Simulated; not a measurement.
Band structure of TlCl (P1, 2 atoms in the cell).

```
TlCl
1.0
    3.83747     0.00000     0.00000
    0.00000     3.83747     0.00000
    0.00000     0.00000     3.83747
Tl Cl
1 1
Direct
  0.99727   0.00337   0.00014
  0.50273   0.49663   0.49986
```

Method: PBE, PAW files (plane waves).

Settings: kpoints.mp_grid.grid = 7 7 7; hamiltonian.xc = pbe; hamiltonian.pseudopotentials = {kind: paw} (the program's default PAW files); scf.occupations.method = fixed; kpoints.band_path.npoints = 8.

The starting cell comes from a database of computed structures (which also holds hypothetical and non-ambient phases and stackings), without a prior relaxation at this level. Its atoms were displaced at random from the sites of space group no. 221. Spin-orbit coupling is off.

### Question
Predict the gap along the standard path and the places of the band edges.

### Answer
The gap along the path is 2.09 eV, direct at X to within 0.01 eV.

Levels in eV from the top of the valence band on the path, bands 7 to 13:
| point | 7 | 8 | 9 | 10 | 11 | 12 | 13 |
|---|---|---|---|---|---|---|---|
| Γ | -4.55 | -1.52 | -1.52 | -1.52 | 7.69 | 7.74 | 7.82 |
| X | -5.43 | -1.09 | -1.09 | 0.00 | 2.09 | 6.56 | 6.56 |
| M | -3.37 | -2.97 | -2.96 | -1.04 | 4.89 | 4.89 | 8.40 |
| R | -2.16 | -2.01 | -2.01 | -2.01 | 2.55 | 2.55 | 2.55 |

Keys are those of the program.
